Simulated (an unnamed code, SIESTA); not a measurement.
## Code comparison for LaAu (Pnma, 8 atoms in the cell)

Self-consistent single point.

```
CELL_PARAMETERS angstrom
      7.65052     0.00000     0.00000
      0.00000     4.89360     0.00000
      0.00000     0.00000     5.88454
ATOMIC_POSITIONS crystal
  La 0.18783 0.25000 0.64701
  La 0.81217 0.75000 0.35299
  La 0.31217 0.75000 0.14701
  La 0.68783 0.25000 0.85299
  Au 0.03993 0.25000 0.15131
  Au 0.96007 0.75000 0.84869
  Au 0.46007 0.75000 0.65131
  Au 0.53993 0.25000 0.34869
```

Shared settings, as the unnamed code writes them: kpoints.mp_grid.grid = 2 3 3; magnetization.spin_orbit = true; scf.occupations.method = fermi_dirac; scf.occupations.width = 0.05 eV. Potentials and cutoffs stand in the table.

| code | model | pressure (GPa) | largest force (eV/Å) | cutoff |
|---|---|---|---|---|
| unnamed code | PBEsol with spin-orbit coupling, PAW files made with PBE | -3.41 | 0.160 | default |
| SIESTA | GGA PBEsol with spin-orbit coupling, numerical atomic orbitals DZP, PseudoDojo PBEsol fully relativistic norm-conserving potentials (rewritten from UPF to PSML) | – | 0.323 | grid 300 Ry |

Size of the force on each atom (eV/Å): Sizes of forces hide their directions.

```
code      La1    La2    La3    La4    Au5    Au6    Au7    Au8
------  -----  -----  -----  -----  -----  -----  -----  -----
unnamed  0.160  0.160  0.160  0.160  0.083  0.083  0.083  0.083
SIESTA  0.207  0.207  0.207  0.207  0.323  0.323  0.323  0.323
```

A dash marks a value that a program does not give, or that is left out as unsure.

The spread over the programs that give each value: largest force within 0.163 eV/Å.

SIESTA uses small atom-centred bases, whose incompleteness enters pressures, forces and empty levels differently from a plane-wave cutoff.

The shared mesh is coarse (it stands for a supercell whose shortest vector is 15 Å), so the values are not converged in it.

The starting cell comes from a database of computed structures (which also holds hypothetical and non-ambient phases and stackings), without a prior relaxation at this level.

Left out of this page: Elk (not drawn, or without a comparable value).

Keys are those of the unnamed code.
